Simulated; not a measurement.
A 241-atom cell of O vacancy + O vacancy in alpha quartz, charge +1, off equilibrium (a step of a relaxation). Calculation: PBE, PAW (plane waves to 420 eV). Γ-point k-points, spin-polarised from a moment of 1 μB. The relaxation began from the geometry relaxed at the charge before, with small random moves.

```
241
Lattice="15.063 0.000 0.000 -7.532 13.045 0.000 0.000 0.000 16.529" Properties=species:S:1:pos:R:3 pbc="T T T"
Si    -1.448     2.493     1.822
Si     2.456    -0.091     3.675
Si     1.228     2.337    -0.031
O     -0.099     2.078     0.965
O      1.461     0.940     4.439
O      0.637     3.435     4.497
O      3.381     0.673     2.578
O      2.559     2.506     0.846
Si    -1.234     2.103     7.330
Si     2.376     0.015     9.153
Si     1.226     2.217     5.402
O     -1.055     3.257     8.461
O      0.172     1.823     6.570
O      1.446     1.110     9.916
O      0.820     3.650    10.333
O      3.227     0.732     7.962
O      2.635     2.632     6.148
Si    -1.204     2.120    12.869
Si     2.342     0.005    14.743
Si     1.314     2.274    11.036
O     -1.061     3.322    13.963
O      0.231     1.815    12.165
O      1.364     1.082    15.473
O      0.938     3.676    15.669
O      3.288     0.725    13.633
O      2.738     2.551    11.761
Si    -3.698     6.414     1.836
Si    -0.346     4.191     3.354
Si    -1.185     6.661     0.006
O     -3.575     7.578     2.957
O     -2.276     6.138     1.101
O     -1.242     5.225     4.258
O     -1.600     7.861     4.702
O      0.688     5.072     2.465
O      0.232     7.011     0.711
Si    -3.699     6.382     7.324
Si    -0.101     4.354     9.189
Si    -1.211     6.436     5.405
O     -3.535     7.534     8.460
O     -2.284     6.070     6.578
O     -1.066     5.464     9.897
O     -1.716     8.008    10.347
O      0.877     5.046     8.101
O      0.247     6.662     6.095
Si    -3.673     6.386    12.874
Si    -0.074     4.417    14.640
Si    -1.185     6.636    11.026
O     -3.587     7.584    13.984
O     -2.228     6.138    12.180
O     -0.998     5.457    15.433
O     -1.710     8.029    15.828
O      0.828     5.134    13.499
O      0.266     6.957    11.665
Si    -6.164    10.675     1.841
Si    -2.594     8.638     3.687
Si    -3.705    10.956    -0.013
O     -6.020    11.860     2.940
O     -4.741    10.404     1.113
O     -3.526     9.684     4.516
O     -4.113    12.250     4.770
O     -1.701     9.424     2.572
O     -2.251    11.225     0.673
Si    -6.236    10.776     7.358
Si    -2.639     8.670     9.182
Si    -3.671    10.911     5.570
O     -6.142    11.946     8.482
O     -4.788    10.498     6.689
O     -3.610     9.789     9.873
O     -4.149    12.361    10.223
O     -1.662     9.360     8.076
O     -2.258    11.229     6.283
Si    -6.215    10.791    12.849
Si    -2.632     8.713    14.665
Si    -3.705    10.982    10.978
O     -6.106    11.925    14.011
O     -4.775    10.564    12.126
O     -3.581     9.852    15.328
O     -4.232    12.360    15.879
O     -1.671     9.363    13.528
O     -2.260    11.225    11.682
Si     3.763     2.071     1.853
Si     7.419     0.012     3.665
Si     6.312     2.273    -0.028
O      3.940     3.245     2.968
O      5.166     1.858     1.046
O      6.477     1.150     4.347
O      5.851     3.683     4.783
O      8.423     0.704     2.570
O      7.756     2.476     0.716
Si     3.722     2.104     7.252
Si     7.419    -0.021     9.247
Si     6.285     2.293     5.490
O      3.934     3.230     8.417
O      5.137     1.799     6.518
O      6.510     1.068    10.033
O      5.828     3.596    10.300
O      8.299     0.701     8.081
O      7.680     2.555     6.279
Si     3.803     2.083    12.906
Si     7.393    -0.010    14.695
Si     6.335     2.275    11.104
O      3.934     3.254    14.030
O      5.244     1.800    12.211
O      6.426     1.095    15.381
O      5.910     3.670    15.775
O      8.357     0.665    13.576
O      7.742     2.616    11.868
Si     1.286     6.434     1.817
Si     4.905     4.365     3.649
Si     3.805     6.625     0.014
O      1.510     7.567     2.967
O      2.715     6.107     1.099
O      3.969     5.498     4.345
O      3.371     8.028     4.822
O      5.847     5.035     2.505
O      5.221     6.939     0.750
Si     1.318     6.388     7.287
Si     4.894     4.299     9.168
Si     3.847     6.633     5.504
O      1.399     7.648     8.333
O      2.781     6.135     6.635
O      3.934     5.386     9.895
O      3.347     7.940    10.174
O      5.857     5.021     8.069
O      5.279     6.890     6.232
Si     1.342     6.502    12.812
Si     4.925     4.362    14.683
Si     3.836     6.607    10.952
O      1.478     7.670    13.923
O      2.779     6.212    12.126
O      4.003     5.482    15.400
O      3.293     8.005    15.856
O      5.820     5.031    13.493
O      5.287     6.888    11.645
Si    -1.205    10.786     1.842
Si     2.403     8.713     3.704
Si     1.307    10.981     0.025
O     -1.087    11.986     2.921
O      0.252    10.497     1.166
O      1.393     9.762     4.434
O      0.782    12.329     4.800
O      3.341     9.502     2.631
O      2.748    11.263     0.708
Si    -1.180    10.760     7.415
Si     2.392     8.693     9.102
Si     1.296    10.967     5.522
O     -1.081    11.906     8.561
O      0.261    10.520     6.700
O      1.505     9.785     9.899
O      0.909    12.331    10.314
O      3.346     9.411     7.987
O      2.746    11.269     6.170
Si    -1.189    10.757    12.831
Si     2.410     8.747    14.718
Si     1.364    10.949    11.033
O     -1.075    11.909    13.970
O      0.251    10.477    12.133
O      1.409     9.824    15.417
O      0.782    12.355    15.854
O      3.408     9.499    13.682
O      2.762    11.252    11.788
Si     8.844     2.097     1.855
Si    12.483     0.109     3.686
Si    11.574     2.372     0.280
O      8.873     3.297     2.960
O     10.314     1.927     1.258
O     11.400     1.027     4.546
O     10.815     3.588     4.791
O     13.328     1.125     2.776
Si     8.764     2.091     7.390
Si    12.441     0.004     9.165
Si    11.273     2.269     5.561
O      8.904     3.241     8.536
O     10.204     1.851     6.694
O     11.487     1.112     9.877
O     10.860     3.656    10.315
O     13.377     0.708     8.046
O     12.717     2.578     6.246
Si     8.869     2.058    12.915
Si    12.525     0.047    14.795
Si    11.345     2.264    11.011
O      9.173     3.115    14.117
O     10.245     1.764    12.100
O     11.776     1.158    15.699
O     11.142     3.654    15.914
O     13.402     0.766    13.628
O     12.770     2.542    11.740
Si     6.325     6.428     1.834
Si     9.886     4.359     3.663
Si     8.876     6.573    -0.017
O      6.473     7.564     2.993
O      7.749     6.181     1.100
O      8.972     5.495     4.376
O      8.327     8.026     4.868
O     10.901     5.046     2.553
O     10.296     6.889     0.717
Si     6.343     6.408     7.371
Si     9.914     4.343     9.184
Si     8.842     6.638     5.539
O      6.471     7.572     8.515
O      7.788     6.136     6.679
O      8.991     5.493     9.863
O      8.395     8.024    10.336
O     10.856     4.997     8.025
O     10.291     6.896     6.216
Si     6.331     6.401    12.796
Si    10.097     4.268    14.795
Si     8.868     6.617    11.015
O      6.459     7.566    13.918
O      7.787     6.124    12.124
O      9.057     5.316    15.497
O      8.445     7.898    15.682
O     10.948     5.009    13.618
O     10.304     6.834    11.743
Si     3.848    10.822     1.821
Si     7.420     8.685     3.693
Si     6.381    10.877    -0.010
O      4.081    12.078     2.834
O      5.258    10.451     1.087
O      6.478     9.842     4.323
O      5.914    12.402     4.724
O      8.417     9.299     2.561
O      7.803    11.144     0.734
Si     3.824    10.796     7.299
Si     7.401     8.700     9.227
Si     6.353    11.019     5.452
O      3.950    11.943     8.441
O      5.261    10.565     6.571
O      6.440     9.773     9.973
O      5.851    12.345    10.288
O      8.306     9.411     8.081
O      7.794    11.246     6.191
Si     3.844    10.881    12.944
Si     7.454     8.641    14.629
Si     6.335    10.994    11.046
O      3.934    12.082    14.059
O      5.284    10.620    12.241
O      6.512     9.682    15.429
O      5.993    12.242    15.762
O      8.358     9.391    13.510
O      7.790    11.288    11.721
```

Task: Which atoms (counted from 1) feel the largest forces, and how much energy is released by the end of this relaxation?

Result: 
| atom | Fx | Fy | Fz | size (eV/Å) |
|---|---|---|---|---|
| Si28 | 1.22 | 0.73 | 2.14 | 2.57 |
| O169 | 0.73 | 1.86 | -1.59 | 2.55 |
| O166 | 2.25 | 0.08 | -1.00 | 2.47 |
| Si163 | -2.07 | -0.10 | 1.21 | 2.40 |
| Si1 | 0.74 | -1.89 | 0.40 | 2.07 |
Relaxation lowers the energy by 1.03 eV.
